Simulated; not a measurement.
## Effect of Li interstitial (started 2.68 Å from the nearest host atom) on ZnTe

Consider an 8-atom supercell of ZnTe in the zinc blende structure (space group F-43m, No. 216; a = 6.179 Å) at its relaxed geometry.

It is then changed as follows: a neutral Li interstitial (started 2.68 Å from the nearest host atom), atoms relaxed at fixed cell, starting from a slightly rattled geometry.

Calculations: PBE (plane waves to 420 eV, PAW, no spin-orbit coupling). Settings: 4×4×4 k-points, 0.01 eV Fermi–Dirac smearing.

```json
[
 {"quantity": "pressure", "base": "0.0 GPa", "changed": "3.2 GPa", "shift": "+3.2 GPa"},
 {"quantity": "largest displacement of a host atom from its site in the perfect cell", "base": "–", "changed": "0.03 Å", "shift": "–"},
 {"quantity": "final site of the added atom", "base": "–", "changed": "4 Te at 2.70 Å (tetrahedral)", "shift": "–"}
]
```

Cost of the whole job for the changed cell (relaxation, final SCF and bands): very roughly 8 core-minutes.

The magnetic state is the one reached from the starting moments; the real material's order can differ, and small cells can't hold many antiferromagnetic ones. The cell is small, so the values are those of an ordered compound at a high defect concentration; dilute-limit values will differ. The mesh was chosen for an insulator and is coarse for the gapless case. Starting moments died away, wholly or in part, for Li interstitial (started 2.68 Å from the nearest host atom); another magnetic solution may exist. The defect cell is spin-polarised and ends with 0.0 μB.

The program is a quantum-chemistry and plane-wave code.
